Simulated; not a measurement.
**What 3 layers does to PbS**

The reference is PbS (space group Cmcm, No. 63; a = 4.1293 Å, b = 11.7356 Å, c = 4.2605 Å; a cell from a computed database, its experimental status unchecked; a layered crystal).

Now apply this change: a free-standing slab of 3 layers (12 atoms, 4 a layer) is cut normal to the stacking axis, with 15 Å of vacuum and the in-plane cell relaxed.

The values are results of r2SCAN+rVV10 (PAW, without spin-orbit coupling), earlier PAW set, not measurements. Settings: 8×8×1 k-points, 0.05 eV Fermi–Dirac smearing, for the changed cell.

The layer's space group (with vacuum) amounts to Pmmn (No. 59) and the shortest interatomic distance shrinks by 0.013 Å, from 2.683 Å to 2.670 Å. The band gap increases by 0.304 eV to 1.65 eV and the gap character is indirect, k = (0, 3/8, 0) in the run's primitive reciprocal basis → Γ. The smallest direct gap goes up by 0.18 eV to 1.67 eV and the excess energy per area of both faces (slab less bulk energy over the cell's area: twice a surface energy) comes out as 0.49 J/m². The thickness between the outermost nuclei comes out as 14.61 Å.

Cost of the whole job for the changed cell (relaxation, final SCF and bands): around 10 core-minutes (rough).

Slab and bulk use different k-meshes, which limits the precision of the excess energy. Spin-orbit coupling, missing from the scalar runs, can matter with Pb. Stability against distortions was not tested. This is not the structure that PbS has at room temperature and ambient pressure. Labels are those of the standard path for the cell's own space group.
